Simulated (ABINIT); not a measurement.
# Short convergence ladders for HfN (Fm-3m, 2 atoms in the cell)

```
HfN
1.0
    0.00000     2.24870     2.24870
    2.24870     0.00000     2.24870
    2.24870     2.24870     0.00000
Hf N
1 1
Direct
  0.00000   0.00000   0.00000
  0.50000   0.50000   0.50000
```

Base method: PBEsol, PAW (JTH v2.0 PBE PAW, files made for PBE) (plane waves; ABINIT).

Base settings: pseudos = [Hf.GGA_PBE-JTH.xml, N.GGA_PBE-JTH.xml]; ecut = 26 Ha; pawecutdg = 52 Ha; pawxcdev = 0; ixc = -116133; occopt = 3; tsmear = 0.00367493 Ha; ngkpt = 7 7 7; nshiftk = 1; shiftk = 0 0 0.

Core times come from one kind of shared machine, to one figure; runs under 30 s give none.

**The force threshold of a relaxation**

On HfN (I4mm, 2 atoms in the cell): one atom moved by 0.15 angstrom.

In this ladder: ionmov = 2; ntime = 40.

The mesh stays at the base's, so the ladder's end is converged at best in this setting alone.

Only quantities that move along the ladder and can be compared are tabulated.

| tolmxf | free energy less the last step's (meV/atom) | largest force left (eV/Å) | relaxation steps |
|---|---|---|---|
| 0.00389 Ha/bohr | 0.26 | 0.1119 | 3 |
| 0.00194 Ha/bohr | 0.00 | 0.0043 | 4 |
| 0.000972 Ha/bohr | 0.00 | 0.0043 | 4 |
| 0.000583 Ha/bohr | 0.00 | 0.0043 | 4 |
| 0.000389 Ha/bohr | 0.00 | 0.0043 | 4 |
| 0.000194 Ha/bohr | 0.00 | 0.0043 | 4 |
| 9.72e-05 Ha/bohr | 0.00 | 0.0043 | 4 |
| 3.89e-05 Ha/bohr | 0.00 | 0.0001 | 5 |
| 1.94e-05 Ha/bohr | 0.00 | 0.0001 | 5 |

Coarsest tolmxf that holds the free energy within 0.05 meV/atom of the last step, with all finer ones: 0.00194 Ha/bohr; the step before is off by 0.26 meV/atom.

Coarsest tolmxf that holds the largest force left within 0.01 eV/Å of the last step, with all finer ones: 0.00194 Ha/bohr; the step before is off by 0.11 eV/Å.

**The size of a vacancy's supercell**

On HfN (Fm-3m, 4 atoms in the cell), and larger cells.

Steps: 2 x 1 x 1 supercell, one Hf atom taken out, nothing relaxed; 2 x 2 x 1 supercell, one Hf atom taken out, nothing relaxed; and so on, with the mesh thinned in proportion.

Only quantities that move along the ladder and can be compared are tabulated.

```tsv
atoms	energy of the cell with the vacancy less the whole one (holds the removed atom on the program's zero: only its change counts) (eV)	core time / last (rough)
4	1371.507	0.4
8	1367.895	0.7
16	1365.947	1
```

Smallest size that holds the energy of the cell with the vacancy less the whole one (holds the removed atom on the program's zero: only its change counts) within 0.1 eV: not settled: the last two steps still differ by 1.9 eV, over half the tolerance, so the ladder does not show it.

On the base run: the starting cell has typed, rounded lattice constants, without a prior relaxation at this level. Its lattice was rescaled by up to half a per cent. The potentials were made for another functional than the one used.
